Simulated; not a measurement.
Take SnS2 in the CdI2 type structure (space group P-3m1, No. 164; a = 3.6609 Å, c = 5.9642 Å; layered, stacked along the Cartesian z axis) as the base. Axes: x lies along a and z along c of the hexagonal cell.

Structures relaxed with r2SCAN+rVV10 (PAW; 500 eV plane waves; no SOC).

Base:

Simulated powder pattern, Cu Kα, λ = 1.54184 Å (kinematic, ideal powder, no thermal factors, no anomalous dispersion; the 8 strongest lines at most, above 2 %, up to 2θ = 90°):

```tsv
2θ (°)	I/Imax (%)	hkl
14.85	90	(001)
28.15	29	(100)
31.97	100	(011)
41.58	64	(012)
49.82	27	(110)
52.28	21	(111)
54.48	22	(103)
60.42	15	(201)
```

Modification: the cell is compressed by 3.01 % along y with no lateral relaxation; the atoms relax in the strained cell.

After the change:

Simulated powder pattern, Cu Kα, λ = 1.54184 Å (kinematic, ideal powder, no thermal factors, no anomalous dispersion; the 8 strongest lines at most, above 2 %, up to 2θ = 90°):

```csv
2θ (°),I/Imax (%),hkl
14.85,100,(001)
28.37,21,(100)
32.17,75,(1 0 -1)
32.77,36,(011)
41.74,48,(1 0 -2)
42.21,23,(012)
51.06,19,(110)
54.61,16,(103)
```

The indices refer to the base's conventional cell; one index is shown for lines that coincide. The space group is now C2/m (No. 12).

Stability against distortions was not tested.
